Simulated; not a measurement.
Here is the system:

```yaml
crystal:
  lattice:
    - [3.64203, 0.00000, 0.00000]
    - [0.00000, 3.64203, 0.00000]
    - [0.00000, 0.00000, 22.72592]
  atoms:
    - { symbol: Li, position: [0.25000, 0.75000, 0.33628] }
    - { symbol: Cl, position: [0.75000, 0.25000, 0.32755] }
    - { symbol: Li, position: [0.75000, 0.25000, 0.43954] }
    - { symbol: Cl, position: [0.25000, 0.75000, 0.44373] }
    - { symbol: Li, position: [0.25000, 0.75000, 0.56046] }
    - { symbol: Cl, position: [0.75000, 0.25000, 0.55627] }
    - { symbol: Li, position: [0.75000, 0.25000, 0.66372] }
    - { symbol: Cl, position: [0.25000, 0.75000, 0.67245] }
```

No spin polarisation.

Method: PBE, scalar-relativistic without spin-orbit coupling, earlier PAW set. k-mesh 9×9×1 (Γ-centred); smearing 0.05 eV (Fermi–Dirac). The cell is a slab with vacuum along z.

Task: Predict the gap character, band gap, smallest direct gap and layer's space group.

Result: The gap character is indirect, X → Γ and the band gap is 5.85 eV. The smallest direct gap comes out as 5.91 eV and the layer's space group (with vacuum) is P4/nmm (No. 129).

Gaps are Kohn–Sham eigenvalue differences; semilocal functionals usually give less than the measured gap. Whether these cells are dynamically stable was not tested. The cell was made from LiCl in the rock salt structure (space group Fm-3m, No. 225) by this change: a free-standing slab of 4 layers (8 atoms, 2 a layer) is cut normal to the z axis, with 15 Å of vacuum and the in-plane cell held at bulk.
